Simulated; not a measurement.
Start of a relaxation of wurtzite GaN, (0001) cell, strained to InN +3.0% (held in plane at the lattice of InN strained by +3 %):

```
CELL_PARAMETERS angstrom
      3.68819     0.00000     0.00000
     -1.84410     3.19407     0.00000
      0.00000     0.00000     4.70545
ATOMIC_POSITIONS crystal
  Ga 0.33333 0.66667 0.00000
  N  0.33333 0.66667 0.37600
  Ga 0.66667 0.33333 0.50000
  N  0.66667 0.33333 0.87600
```

Computed with PBE (plane waves to 420 eV, PAW). Spin–orbit coupling is left out. Its k-point mesh 12×12×7, Fermi–Dirac width 0.01 eV.

Held fixed: cell quantities a, b, angles; free forces relaxed under 0.01 eV/Å.

Q: What does it relax into, and how much energy is released?

A: The energy falls by 0.516 eV, and the end has space group P6_3mc, which the start had and the run cannot lower.

```
CELL_PARAMETERS angstrom
      3.68819     0.00000     0.00000
     -1.84410     3.19407     0.00000
      0.00000     0.00000     4.86097
ATOMIC_POSITIONS crystal
  Ga 0.33333 0.66667 0.98582
  N  0.33333 0.66667 0.39018
  Ga 0.66667 0.33333 0.48582
  N  0.66667 0.33333 0.89018
```
